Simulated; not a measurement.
NaI: response to strain

Consider NaI in the rock salt structure (space group Fm-3m, No. 225; a = 6.528 Å). Axes: x, y, z lie along the cube axes.

Strains are applied to the cell and any free atomic positions relax; under biaxial strain the out-of-plane vector relaxes too.

The values are results of plane-wave PAW DFT at the PBE level (unnamed code 420 eV), scalar-relativistic without spin-orbit coupling, not measurements.

```tsv
biaxial strain, plane normal [111], relaxed out of plane (%)	out-of-plane strain (%)
0	0.00
0.42	-0.33
0.83	?
1.25	-1.04
1.67	-1.40
2.08	-1.75
2.5	-2.11
```

Q: Fit ε⊥ = −νε + γε² (strains in %) to the rows shown and predict the withheld row.

A: Least squares on the printed values gives ν = 0.81 (the biaxial Poisson response) and γ = -0.012 (largest residual 0.01 %); this predicts -0.68 %, and the run gives -0.68 %, in agreement.

Whether these cells are dynamically stable was not tested.
